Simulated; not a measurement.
Consider the formation energy of CaF2 (distorted fluorite, R-3m) from the elements. Reaction: Ca (fcc) + F2 (gas) → CaF2 (distorted fluorite). A negative value means that the right-hand side lies lower. The value is per atom of the solid.

CaF2 (distorted fluorite, R-3m), 9 atoms in the cell, strained: lattice held at the given values, k-point mesh 9×9×3 on the run's own vectors.
```xyz
9
Lattice="3.8403 0.0000 0.0000 -1.9201 3.3258 0.0000 0.0000 0.0000 9.5090" Properties=species:S:1:pos:R:3 pbc="T T T"
F      1.9201     1.1086    -0.0040
Ca     0.0000     0.0000     0.7924
F      0.0000     2.2172     1.5888
F      0.0000     0.0000     3.1656
Ca     0.0000     2.2172     3.9621
F      1.9201     1.1086     4.7585
F      0.0000     2.2172     6.3353
Ca     1.9201     1.1086     7.1317
F      0.0000     0.0000     7.9281
```

Ca (fcc, Fm-3m), 1 atom in the cell, k-point mesh 18×18×18 on the run's own vectors. Conventional cell: a = b = c = 5.526 Å, α = β = γ = 90.00°.

An isolated F2 molecule (singlet) in a box of 11 × 11 × 13 Å.

All numbers come from an electronic-structure code, plane waves with PAW, the program's default PAW set, cutoff 420 eV, 500 eV for r2SCAN. The structures are at rest with PBE, within the held lattices; other levels are single points on them. HSE06 runs on coarser k-point meshes, mended by the PBE difference between the two meshes. Some cells are metallic or hold partly filled levels, where a hybrid on a coarse mesh is less sure. Neutral cells; Fermi-Dirac smearing of at most 0.10 eV in the solids, energies taken to zero width. The lattices are those relaxed with PBE or held as stated, so at other levels the solids can be strained, which adds to the spread. A dispersion term (D3(BJ), or D4 for r2SCAN) was computed beside these levels and is taken off wherever the name lacks it. Static lattices, no vibrational contributions. Cells are local rest points, mostly with their start's symmetry.

What value does r2SCAN give?

-4.25 eV/atom, for Ca (fcc) + F2 (gas) → CaF2 (distorted fluorite).

Give the value with HSE06 and say how far it parts from r2SCAN.


| Method | value (eV/atom) | less r2SCAN |
|---|---|---|
| HSE06 | -4.09 | 0.16 |

These two levels part by 0.16 eV/atom, from r2SCAN (-4.25) to HSE06 (-4.09).
